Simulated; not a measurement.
Start from Ba in the bcc (W type) structure (space group Im-3m, No. 229; a = 5.0200 Å).

(Cell as relaxed with PBE.)

Levels (PAW): PBE (420 eV, no spin-orbit coupling); r2SCAN (500 eV, scalar-relativistic without spin-orbit coupling).

Each level relaxes its own structure.

| base | PBE | r2SCAN |
|---|---|---|
| volume per atom | 63.25 Å³ | 65.11 Å³ |
| lattice parameter a | 5.020 Å | 5.069 Å |
| band gap | zero | zero |

The change: a fraction x = 0.667 of the Ba sites is given to Be, ordered in a cell of 3 atoms (starting symmetry P-3m1) and fully relaxed.

| quantity | PBE | r2SCAN |
|---|---|---|
| volume per atom | 23.19 Å³ | 23.69 Å³ |
| mixing energy (to 0.01 eV only: unlike meshes or grids) (against bcc Ba and hypothetical bcc Be) | +0.52 eV/atom | +0.51 eV/atom |
| band gap | zero | zero |

PBE's volume per atom lies 0.50 Å³ below r2SCAN's (2.1 %); the two agree on the band gap. Neither level is exact; r2SCAN is the comparison here, not a measurement.

These are small ordered cells, not random alloys; other orderings at the same x differ. No phonon test of stability was made. At both levels the cell changed shape so far that it is no longer a bcc alloy: it ended in the AlB2 type structure (P6/mmm). The bcc structure of the Be end is not the one that Be has at room temperature and ambient pressure, which is hcp.
